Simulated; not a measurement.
Structure of amorphous C₈₀ (periodic cell): The frame is taken from the quench, at a set temperature of 300 K (mean kinetic temperature of the stretch 461 K), run with the CHGNet potential and a short-range wall. The volume is set by the preparation, not predicted. It is a model cell: composition and starting density were chosen by hand, and all elements were melted together. Levels lie close to the Fermi energy in this frame, and no moments were tried. The stretch lasted under a few ps.

```
CELL_PARAMETERS angstrom
      8.84032     0.00000     0.00000
      0.00000     8.84032     0.00000
      0.00000     0.00000     8.84032
ATOMIC_POSITIONS crystal
  C  0.57225 0.28467 0.37382
  C  0.53117 0.54660 0.36002
  C  0.70161 0.30636 0.78099
  C  0.92170 0.83310 0.64993
  C  0.03399 0.28446 0.46124
  C  0.27848 0.73072 0.34468
  C  0.88858 0.36600 0.52911
  C  0.20193 0.50522 0.79836
  C  0.54307 0.63508 0.23391
  C  0.78674 0.46765 0.46006
  C  0.60970 0.06632 0.86193
  C  0.52532 0.19475 0.63514
  C  0.67642 0.56024 0.86364
  C  0.47292 0.97894 0.84922
  C  0.98769 0.22733 0.19435
  C  0.18681 0.37334 0.22170
  C  0.89864 0.76170 0.27312
  C  0.85824 0.14112 0.18898
  C  0.34632 0.58539 0.74185
  C  0.28443 0.89189 0.37156
  C  0.12066 0.75401 0.10286
  C  0.89251 0.66569 0.63844
  C  0.26237 0.25409 0.61881
  C  0.15046 0.88937 0.01015
  C  0.05949 0.62934 0.01219
  C  0.44723 0.27035 0.27223
  C  0.41037 0.70812 0.84757
  C  0.05055 0.07200 0.64754
  C  0.40600 0.31007 0.66227
  C  0.66584 0.66213 0.13236
  C  0.78972 0.06733 0.30746
  C  0.43517 0.14771 0.17338
  C  0.85995 0.89022 0.50894
  C  0.13049 0.92590 0.85712
  C  0.98402 0.13413 0.52131
  C  0.37464 0.49611 0.39103
  C  0.94014 0.40095 0.69813
  C  0.44497 0.84922 0.76836
  C  0.26553 0.69509 0.18733
  C  0.90074 0.23712 0.94195
  C  0.06903 0.29138 0.29514
  C  0.04583 0.81553 0.23822
  C  0.40299 0.91744 0.46631
  C  0.60843 0.63577 0.98268
  C  0.15920 0.35374 0.56337
  C  0.30847 0.61719 0.45257
  C  0.66528 0.07702 0.01117
  C  0.81849 0.68251 0.14751
  C  0.19048 0.12817 0.69652
  C  0.45556 0.66462 0.98393
  C  0.39224 0.82718 0.61332
  C  0.40715 0.65384 0.13617
  C  0.61179 0.44040 0.78095
  C  0.32459 0.10498 0.07076
  C  0.45769 0.44269 0.72638
  C  0.13741 0.38538 0.05713
  C  0.63871 0.01683 0.28422
  C  0.89864 0.55694 0.74961
  C  0.57470 0.05200 0.14540
  C  0.85845 0.30434 0.81131
  C  0.80139 0.14939 0.03584
  C  0.86779 0.04842 0.45258
  C  0.35428 0.06485 0.91316
  C  0.19795 0.99934 0.11943
  C  0.53911 0.01412 0.41821
  C  0.55890 0.15365 0.48657
  C  0.33322 0.67404 0.59727
  C  0.15429 0.51754 0.95755
  C  0.33337 0.38193 0.28817
  C  0.01173 0.93122 0.73403
  C  0.62552 0.16468 0.75612
  C  0.81788 0.62658 0.50231
  C  0.02507 0.28453 0.04415
  C  0.63760 0.43505 0.40968
  C  0.81696 0.76444 0.41506
  C  0.22895 0.04418 0.82403
  C  0.90161 0.62671 0.01611
  C  0.11256 0.42608 0.69509
  C  0.16284 0.93392 0.26772
  C  0.83534 0.57211 0.88694
```

The numbers are results of PBE-D3(BJ), scalar-relativistic without spin-orbit coupling (plane waves to 420 eV, PAW), not measurements. Sampling: one k-point at (1/4, 1/4, 1/4); Fermi-Dirac width 0.05 eV; no spin polarisation. One k-point is coarse where levels lie close to the Fermi energy, as here: forces can move by some tenths of an eV/Å on a denser mesh.

Task: What static pressure (without the ions' kinetic part) does the frame have on this sampling and cutoff?

Result: 11.62 GPa

Task: Give the DFT forces beside those of the CHGNet potential, and the mean absolute difference of the components.

Result: 
| atom | Fx | Fy | Fz | Fx CHGNet | Fy CHGNet | Fz CHGNet |
|---|---|---|---|---|---|---|
| C1 | 1.38 | -0.17 | 2.67 | 0.44 | -0.15 | 1.39 |
| C2 | 1.35 | -1.15 | 0.16 | 0.16 | -0.73 | 0.34 |
| C3 | -1.12 | 0.66 | -0.76 | -0.37 | -0.39 | -0.53 |
| C4 | -1.44 | -0.87 | -0.99 | -0.12 | 0.77 | -0.70 |
| C5 | -0.24 | 1.47 | 1.12 | 0.09 | 1.63 | 1.63 |
| C6 | -2.22 | -0.92 | 1.83 | -0.47 | -0.11 | -0.15 |
| C7 | 2.48 | -0.11 | 0.70 | 1.44 | 0.42 | 0.59 |
| C8 | -0.91 | 0.68 | 0.62 | -0.18 | -0.01 | -0.06 |
| C9 | -0.77 | 0.74 | -0.74 | -1.05 | 0.05 | -0.89 |
| C10 | -2.08 | 0.96 | 0.65 | -0.30 | -0.11 | 0.80 |
| C11 | -0.14 | -3.35 | 3.45 | -1.57 | -2.79 | 2.25 |
| C12 | -1.54 | -0.09 | -0.31 | -0.36 | -0.74 | -0.23 |
| C13 | 1.42 | 0.51 | 1.94 | 0.63 | 1.15 | 1.88 |
| C14 | 0.14 | 3.09 | 1.30 | 0.07 | -0.36 | 0.41 |
| C15 | -2.67 | -1.79 | -4.69 | -2.18 | -1.70 | -3.55 |
| C16 | -1.26 | -0.01 | -0.10 | 0.38 | 0.16 | 0.11 |
| C17 | -0.35 | -0.69 | -1.82 | 0.10 | -0.38 | -1.40 |
| C18 | -0.35 | 0.28 | -0.83 | -0.49 | -0.20 | -0.50 |
| C19 | 0.88 | -0.35 | -0.51 | 0.81 | -1.06 | 0.49 |
| C20 | -2.30 | -1.75 | -0.98 | -1.53 | -2.27 | -0.51 |
| C21 | 1.78 | -1.89 | -0.73 | 1.69 | -1.42 | -0.32 |
| C22 | 0.06 | 1.65 | 1.16 | -0.33 | 0.26 | 0.39 |
| C23 | 1.59 | -2.20 | 1.67 | 0.18 | -0.51 | 0.30 |
| C24 | -1.13 | 0.50 | 0.27 | -0.36 | 1.34 | 0.26 |
| C25 | -1.13 | 2.17 | 2.10 | 0.05 | 0.18 | 1.07 |
| C26 | -0.19 | -0.30 | -1.48 | 0.45 | 0.18 | -0.01 |
| C27 | -2.31 | 2.15 | -5.30 | -1.70 | 0.04 | -2.24 |
| C28 | -0.30 | -0.94 | 0.93 | 0.38 | -0.03 | 0.23 |
| C29 | 2.28 | -0.81 | 0.20 | 2.15 | -0.49 | 0.68 |
| C30 | 1.03 | -0.86 | 0.51 | 0.52 | -0.78 | -0.22 |
| C31 | 0.48 | -0.33 | 1.06 | -0.10 | 0.09 | 0.88 |
| C32 | 1.87 | -0.63 | -0.47 | 0.59 | -0.64 | -1.16 |
| C33 | -0.11 | 1.37 | 0.44 | -0.01 | 0.44 | 0.49 |
| C34 | -1.92 | 0.70 | -0.62 | -1.71 | -0.14 | -0.24 |
| C35 | -1.14 | -1.37 | -1.00 | -1.06 | -0.77 | -0.92 |
| C36 | 1.83 | -3.38 | -2.33 | 1.61 | -1.62 | -0.79 |
| C37 | -0.33 | 1.26 | 0.19 | 0.03 | 0.70 | -0.28 |
| C38 | -1.89 | -4.91 | -1.40 | -0.47 | -1.29 | -0.80 |
| C39 | 0.98 | -0.04 | -0.53 | 1.17 | -0.43 | 1.16 |
| C40 | 1.85 | 0.51 | 1.66 | 1.19 | 0.78 | 0.98 |
| C41 | 3.31 | 2.62 | 5.25 | 2.70 | 2.04 | 3.92 |
| C42 | -2.25 | 0.14 | 0.74 | -1.59 | 0.46 | 0.69 |
| C43 | 2.96 | 1.25 | 2.17 | 1.28 | 1.13 | 1.09 |
| C44 | -0.67 | -0.05 | 0.78 | 0.54 | -0.25 | 0.15 |
| C45 | -2.40 | -0.31 | -2.80 | -1.02 | -0.36 | -0.88 |
| C46 | -3.03 | 4.29 | 1.22 | -1.21 | 1.98 | -0.04 |
| C47 | 0.73 | 0.77 | -0.30 | 0.12 | 0.14 | 0.25 |
| C48 | 2.11 | -0.09 | 0.01 | 1.23 | 0.16 | 0.10 |
| C49 | 1.27 | -0.10 | -1.39 | 0.28 | 0.00 | -0.45 |
| C50 | 0.79 | -0.92 | 4.38 | -0.46 | -0.07 | 0.85 |
| C51 | -0.04 | -1.01 | -2.20 | 0.00 | -1.03 | -0.90 |
| C52 | -1.42 | 1.27 | -0.94 | -1.51 | 1.08 | 0.10 |
| C53 | -0.33 | 0.13 | -1.16 | -0.29 | -0.06 | -0.53 |
| C54 | -3.29 | -2.12 | -0.35 | -1.06 | -1.56 | -0.07 |
| C55 | -0.77 | 1.12 | 0.22 | -1.14 | 0.30 | 0.26 |
| C56 | 1.92 | 1.43 | 0.06 | 0.15 | 0.98 | 0.20 |
| C57 | -0.73 | -0.33 | -0.29 | -0.37 | -0.25 | 0.45 |
| C58 | 2.70 | -0.74 | -4.14 | 1.31 | -0.25 | -1.77 |
| C59 | -0.47 | 0.25 | 0.69 | -0.38 | 0.76 | 0.08 |
| C60 | 0.48 | -0.11 | -1.07 | -1.12 | -0.48 | -0.46 |
| C61 | -0.39 | -1.06 | 1.66 | -0.07 | -0.46 | 0.79 |
| C62 | 0.16 | -3.21 | -0.22 | 0.42 | -2.55 | 0.00 |
| C63 | 1.73 | -0.75 | 1.39 | 1.35 | 0.69 | 1.41 |
| C64 | 1.85 | 1.38 | -0.68 | 0.73 | -0.56 | -0.80 |
| C65 | -0.56 | -0.11 | 1.29 | 0.01 | 0.03 | 0.88 |
| C66 | 0.32 | 0.77 | -0.69 | -0.33 | 0.44 | -0.63 |
| C67 | 0.97 | 0.88 | 0.65 | 0.90 | 1.98 | 0.11 |
| C68 | 1.51 | -2.57 | -1.99 | 0.27 | -0.36 | -1.46 |
| C69 | -0.21 | 1.29 | 0.96 | -0.67 | 0.61 | 0.00 |
| C70 | 1.37 | 0.58 | -0.65 | 0.30 | -0.50 | -0.47 |
| C71 | 1.18 | 3.47 | -1.88 | 0.85 | 3.98 | -1.97 |
| C72 | 1.08 | 0.16 | -0.77 | 0.60 | 1.07 | -0.13 |
| C73 | -2.50 | -2.57 | -1.09 | -1.14 | -0.89 | -0.81 |
| C74 | 0.96 | -1.44 | -1.13 | -0.46 | -0.74 | -0.98 |
| C75 | 0.68 | 0.82 | 0.02 | 1.30 | 0.47 | -0.35 |
| C76 | -1.41 | 0.34 | -1.08 | -0.21 | 0.44 | -0.43 |
| C77 | 0.47 | 0.81 | 0.67 | 0.62 | 0.72 | 0.93 |
| C78 | -0.47 | 1.59 | 0.70 | -0.45 | 0.25 | -0.08 |
| C79 | 0.82 | 2.49 | 0.31 | -0.11 | 1.63 | -0.27 |
| C80 | -1.99 | -0.12 | 2.64 | -1.16 | -0.04 | 0.36 |
(forces in eV/Å)
Mean absolute difference 0.743 eV/Å against an r.m.s. DFT component of 1.60 eV/Å.
